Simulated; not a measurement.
## Ba: response to strain

The parent structure is Ba in the bcc (W type) structure (space group Im-3m, No. 229; a = 4.8819 Å; relaxed with 0.1 eV smearing). Axes: x, y, z lie along the cube axes.

Strains are applied to the cell and any free atomic positions relax.

Computed with Kohn–Sham DFT with the PBEsol functional, run with PAW and 420 eV plane waves, no spin-orbit coupling.

Notes on the quantities. energy relative to the base: free energy F.

| variant | energy relative to the base | volume per atom |
|---|---|---|
| base | 0 meV/atom | 58.17 Å³ |
| tensor shear ε_xy = +0.86 % | +0.6 meV/atom | 58.17 Å³ |
| tensor shear ε_xy = +1.14 % | ? | 58.17 Å³ |
| tensor shear ε_xy = +2.00 % | +3.2 meV/atom | 58.15 Å³ |
| tensor shear ε_xy = +0.57 % | +0.3 meV/atom | 58.17 Å³ |
| tensor shear ε_xy = +1.43 % | +1.7 meV/atom | 58.16 Å³ |
| tensor shear ε_xy = +1.71 % | +2.4 meV/atom | 58.16 Å³ |
| tensor shear ε_xy = +0.29 % | +0.1 meV/atom | 58.17 Å³ |

Question: Complete the table.

Answer: 
- tensor shear ε_xy = +1.14 %, energy relative to the base: +1.1 meV/atom

Stability against distortions was not tested.
